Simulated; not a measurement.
Starting structure for CF2 on the 1x1 (111) surface of fcc Ag, one in a 2x2 cell, started at the site 'hollow Ag-Ag-Ag over Ag at depth 2.4 Å'.

```yaml
crystal:
  lattice:
    - [5.86677, 0.00000, 0.00000]
    - [-2.93338, 5.08077, 0.00000]
    - [0.00000, 0.00000, 26.50000]
  atoms:
    - { symbol: Ag, position: [0.16667, 0.33333, 0.36572] }
    - { symbol: Ag, position: [0.16667, 0.83333, 0.36572] }
    - { symbol: Ag, position: [0.66667, 0.33333, 0.36572] }
    - { symbol: Ag, position: [0.66667, 0.83333, 0.36572] }
    - { symbol: Ag, position: [0.33333, 0.16667, 0.45551] }
    - { symbol: Ag, position: [0.33333, 0.66667, 0.45551] }
    - { symbol: Ag, position: [0.83333, 0.16667, 0.45551] }
    - { symbol: Ag, position: [0.83333, 0.66667, 0.45551] }
    - { symbol: Ag, position: [0.00000, 0.00000, 0.54449] }
    - { symbol: Ag, position: [0.00000, 0.50000, 0.54449] }
    - { symbol: Ag, position: [0.50000, 0.00000, 0.54449] }
    - { symbol: Ag, position: [0.50000, 0.50000, 0.54449] }
    - { symbol: Ag, position: [0.16667, 0.33333, 0.63428] }
    - { symbol: Ag, position: [0.16667, 0.83333, 0.63428] }
    - { symbol: Ag, position: [0.66667, 0.33333, 0.63428] }
    - { symbol: Ag, position: [0.66667, 0.83333, 0.63428] }
    - { symbol: C, position: [0.00000, 0.00000, 0.69013] }
    - { symbol: F, position: [0.18068, 0.00000, 0.72032] }
    - { symbol: F, position: [0.81932, 0.00000, 0.72032] }
```

These are PBE (plane waves to 420 eV, PAW) values and carry that method's errors.

Model: 19-atom slab, 7.1 Å thick at the start under the adsorbate (thin: gaps and levels are the slab's own), 6x6x1 mesh, Fermi-Dirac 0.1 eV, dipole correction, 8 atoms held, the rest relaxed; symmetry of the start imposed; no spin, no spin-orbit, no U, no dispersion correction. Held atoms (counted from 1): 1, 2, 3, 4, 5, 6, 7, 8.

Q: Which atoms move most when this structure relaxes, how far, and what energy is gained?

A: the energy falls by 0.80 eV. At the end it is bonded to Ag. In PBE this state lies 0.07 eV over the lowest of the starts that converged ('bridge Ag-Ag (span 2.9 Å)'). Moves over a fifth of the largest (Å, atoms counted from 1):

```csv
atom,Δx,Δy,Δz
C17,0.00,1.69,0.78
F18,0.00,1.69,0.77
F19,0.00,1.69,0.77
```

Path of the relaxation:

```
step  E − E_final (eV)  largest force component (eV/Å)
----  ----------------  ------------------------------
1                0.799                           1.779
3                0.220                           0.646
6                0.073                           0.157
8                0.030                           0.168
11               0.010                           0.042
13               0.001                           0.079
16               0.000                           0.089
18               0.000                           0.007
```
